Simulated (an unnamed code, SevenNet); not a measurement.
For ReB2 (P6₃/mmc, No. 194), the machine-learned potential SevenNet-l3i5 (trained on PBE and PBE+U data) gives:

```
Property              Result
-------------------  -------
lattice constant a   2.916 Å
lattice parameter c  7.507 Å
```

What does r²SCAN+rVV10 (PAW; the unnamed code) give for the same quantities?


- lattice constant a: 2.897 Å (shrinks by 0.7 %)
- lattice parameter c: 7.458 Å (decreases by 0.7 %)

Changes are worked out from the printed values.

Unless a cell is named, each level is at its own relaxed cell (SevenNet-l3i5 9.21, r²SCAN+rVV10 9.03 Å³/atom).

Levels without +SOC leave out spin–orbit coupling, which shifts energies and cells of such heavy elements.

The unnamed code's density-functional and Hartree–Fock values are scalar-relativistic unless marked +SOC, with PAW data made under PBE.
